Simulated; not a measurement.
Consider TaRu (space group P4/mmm, No. 123; a = 3.0254 Å, c = 3.3854 Å; relaxed with 0.1 eV smearing).

The values are results of PBEsol (PAW; 420 eV plane waves; spin-orbit coupling left out), not measurements.

Base values:

```
Quantity   Result
--------  -------
Pressure  0.0 GPa
```

Perturbation: every lattice vector is stretched by 2.97 %, atoms relaxed at fixed cell.

**Question.** Predict the new pressure and energy relative to the base.

**Answer.** The pressure (mean of the normal stresses, compression positive) goes from zero to -19.8 GPa; the energy increases by 95 meV/atom.

The cells carry an imposed strain or load. No phonon test of stability was made. All final runs are without spin polarisation.
